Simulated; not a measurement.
## Effect of tensor shear ε_xz = +0.67 % on ZnO

Consider ZnO in the wurtzite structure (space group P6_3mc, No. 186; a = 3.230 Å, c = 5.214 Å). Axes: x lies along a and z along c of the hexagonal cell.

The change: a pure shear with ε_xz = ε_zx = 0.0067; the atoms relax in the strained cell.

Method: PBEsol, scalar-relativistic without spin-orbit coupling. Settings: 12×12×7 k-points, 0.05 eV Fermi–Dirac smearing.

- Volume per atom = 11.78 Å³ (base 11.78 Å³)
- Space group = Cc (No. 9) (base P6_3mc (No. 186))
- Shortest interatomic distance = 1.969 Å (base 1.969 Å)
- Energy relative to the base (free energy F) = +0.2 meV/atom
- Pressure (mean of the normal stresses, compression positive) = -0.1 kbar (base 0.0 kbar)
- Band gap = 0.70 eV (base 0.70 eV)
- Gap character = direct at Γ (base direct at Γ)
- Electron mass = 0.13 mₑ (at Γ) (base 0.13 mₑ (at Γ))
- Valence-band top at Γ (three highest levels, from the VBM) = 0.00, 0.00, -0.10 eV (base 0.00, 0.00, -0.10 eV)
- Stress (xx, yy, zz, yz, xz, xy; compression positive) = (-0.02, 0.00, 0.01, 0.00, -0.48, 0.00) GPa

Effective masses come from finite differences of ±0.01 Å⁻¹. No phonon test of stability was made. k-point labels follow each cell's own Brillouin zone.
